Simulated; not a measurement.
## Amorphous silicon (Si₆₄)

It comes from a melt-quench run on a machine-learned potential (CHGNet), relaxed afterwards by DFT. It is a model cell: composition and starting density were chosen by hand, and all elements were melted together. No dispersion term was used.

These are PBE, scalar-relativistic without spin-orbit coupling (plane waves to 420 eV, PAW) values and carry that method's errors. Geometry, pressure, stress and energy are those of the PBE run. Its sampling: a 2×2×2 Γ-centred mesh; Fermi-Dirac width 0.05 eV; no spin polarisation. The levels at the Fermi energy are partly filled. A closed spacing in one fast-quenched cell at PBE doesn't show the material to be a metal.

```json
{
  "number_of_atoms_in_the_cell": "64",
  "Density (volume relaxed, without dispersion)": "2.24 g/cm³",
  "volume_per_atom": "20.83 Å³",
  "Pressure on a 2×2×2 Γ-centred mesh": "0.03 GPa",
  "Largest force and stress component on that mesh (the relaxation ran on one k-point at (1/4, 1/4, 1/4))": "0.22 eV/Å and 0.5 GPa",
  "Energy relative to silicon (lowest mix at this level among the phases computed, not always the ambient ones)": "0.297 eV/atom",
  "Gap on a 2×2×2 Γ-centred mesh (PBE)": "within the smearing (under twice its width)"
}
```

Cut-offs for bonds: Si-Si 2.72 Å.

```
Item                                                    Result
-----------------------  -------------------------------------
Mean coordination of Si   4.06 (2 with 3, 56 with 4, 6 with 5)
Mean Si-Si bond          2.393 Å (spread 0.068 Å, 130 counted)
Bond angle at Si                     mean 107.3°, spread 17.6°
```

Its density started from a set value of 2.26 g/cm³. The simulated quench (nominally 480 K/ps over its main leg) is rapid and tends to freeze in more defects than a deposited or slowly cooled glass has. A cell of this size samples the disorder only roughly. The volume was free in the relaxation, at fixed shape. Stress components on the final sampling reach 0.5 GPa. On a 2×2×2 Γ-centred mesh force components of up to 0.22 eV/Å stay, since the relaxation ran on one k-point at (1/4, 1/4, 1/4).
